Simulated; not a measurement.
Input and output of a dielectric-response calculation for MoS₂ (P6_3/mmc, 6 atoms in the cell).

Method of the run: PBE, PAW files (plane waves).

```xyz
6
Lattice="1.5721 -2.7230 0.0000 1.5721 2.7230 0.0000 0.0000 0.0000 12.2385" Properties=species:S:1:pos:R:3 pbc="T T T"
Mo     1.5721     0.9077     3.0596
Mo     1.5721    -0.9077     9.1789
S      1.5721     0.9077    10.7576
S      1.5721    -0.9077     4.6384
S      1.5721    -0.9077     1.4809
S      1.5721     0.9077     7.6001
```

Reference input (self-consistent single point, DFT, PBE, plane waves, PAW files): basis.ecutwfc = 420 eV; kpoints.mp_grid.grid = 9 9 2; hamiltonian.xc = pbe; hamiltonian.pseudopotentials = {kind: paw} (the program's default PAW files); scf.occupations.method = fermi_dirac; scf.occupations.width = 0.01 eV. This run's input differs from it in these lines:

Input:
```diff
@@ -14,3 +14,3 @@
 basis:
-  ecutwfc: 420.0 eV
+  ecutwfc: 545.0 eV
 kpoints:
@@ -25,8 +25,4 @@
   occupations:
-    method: fermi_dirac
-    width: 0.01 eV
-output:
-  forces: true
-  eigenvalues: true
-  stress: true
+    method: fixed
+dielectric: {}
```

The program printed (abridged):

```
SCF iter   1: F=—  HF=-13527.089073 eV  |F-HF|=—  |Δ(HF+E_count)|=         —  Δρ=6.07e-2  dr2=4.93e0  ethr=3.10e-3  ⟨swp⟩=5.4  Hψ=7070  notcnv=0  defer=129
all-band conjugate gradients solve this SCF's bands
preconditioner: auto → Resta (q_TF=auto, 2.428 Å⁻¹)
SCF iter   2: F=—  HF=-13525.941572 eV  |F-HF|=—  |Δ(HF+E_count)|=    1.15e0  Δρ=2.66e-2  dr2=1.81e0  ethr=3.10e-3  ⟨swp⟩=3.1  Hψ=3504  notcnv=0  defer=129
   [... lines left out ...]
SCF iter   8: F=—  HF=-13525.563028 eV  |F-HF|=—  |Δ(HF+E_count)|=   4.61e-6  Δρ=1.33e-5  dr2=2.02e-7  ethr=8.44e-9  ⟨swp⟩=3.2  Hψ=3696  notcnv=0  defer=128
SCF iter   9: F=—  HF=-13525.563029 eV  |F-HF|=—  |Δ(HF+E_count)|=   2.47e-7  Δρ=2.12e-6  dr2=4.97e-9  ethr=3.89e-10  ⟨swp⟩=2.0  Hψ=2423  notcnv=0  defer=131
SCF iter  10: F=—  HF=-13525.563029 eV  |F-HF|=—  |Δ(HF+E_count)|=   9.10e-9  Δρ=5.44e-7  dr2=5.10e-10  ethr=9.55e-12  ⟨swp⟩=3.8  Hψ=3692  notcnv=0  defer=132
SCF iter  11: F=-13525.563029 eV  HF=-13525.563029 eV  |F-HF|=1.09e-11  |Δ(HF+E_count)|=  6.91e-11  Δρ=1.62e-7  dr2=3.80e-11  ethr=1.00e-12  ⟨swp⟩=11.7  Hψ=7191  notcnv=0
SCF 1 converged in 11 iterations: F = -13525.563029 eV  dr2 = 3.80e-11
DFPT response loops at Γ: preconditioner auto → Resta (q_TF=auto, 2.428 Å⁻¹)  ε∞=8.0 (no band partly filled) …
── the response to a field inside a basis, on 10×10×2 k-points: an SCF that follows is theirs, and a resumed run solves both again ──
Crystal: 6 atoms, lattice volume = 104.780 Å³
Bands: 27, of which v1, the nominal top of the filled ones, is band 26 counted from 1 (25 counted from 0)
k-points: 30 of 200 (irreducible under 8 space group operations)
Initial density: handed on by an earlier stage of this run
Initial wavefunctions: pseudopotential atomic-orbital guess (no wavefunctions were taken with the density)
   [... lines left out ...]
Free energy (F): -13525.563029 eV
Fermi energy:    11.222021 eV
   [... lines left out ...]
         0.00000    0.00000    0.33142
    site 5:
         0.51273    0.00000    0.00000
        -0.00000    0.51273   -0.00000
        -0.00000   -0.00000    0.33142
  Z* charge neutrality: 1.654e-2 e pre-enforcement
  solved inside a basis spanned on kpoints, on 10×10×2 k-points, its susceptibility summed on 14×14×4: ε∞ is read to err by 7.4e-2, Z* by 2.0e-2 e (field_mesh …
```

The run took 14 SCF iterations in all: 11 for the ground state and 3 for a second SCF on the response's own k-points.

Summary of the result:
- Free energy E − TS (on the zero of these files): -13525.5630 eV
- Top of the valence band (on the code's own zero): 11.22 eV
- Gap on the k-point mesh: 0.93 eV
- ε∞ at this k-point mesh, which may be far from converged in small-gap cells (xx, yy, zz): 15.4, 15.4, 6.92
- Born charges at this mesh (mean of the diagonal, e): Mo -0.90, Mo -0.90, S 0.45, S 0.45, S 0.45, S 0.45

The starting cell has typed, rounded lattice constants, without a prior relaxation at this level. Its lattice was rescaled by up to half a per cent.

Cost on one core of a shared machine: roughly 2 min.
